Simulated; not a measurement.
Take WO3 (space group P4/nmm, No. 129; a = 5.3429 Å, c = 4.0153 Å) as the base.

The values are results of PBE, PAW, 420 eV (scalar-relativistic without spin-orbit coupling), not measurements.

Before the change:

* **Band gap**: 0.62 eV

Modification: the cell is scaled by 0.9733 in all directions, atoms relaxed at fixed cell.

### Question
What does the calculation give for the band gap and energy relative to the base after the change?

### Answer
The band gap rises by 0.05 eV to 0.67 eV; the energy grows by 51 meV/atom.

With W present, leaving out spin-orbit coupling can change the band edges. The cells carry an imposed strain or load. Whether these cells are dynamically stable was not tested.
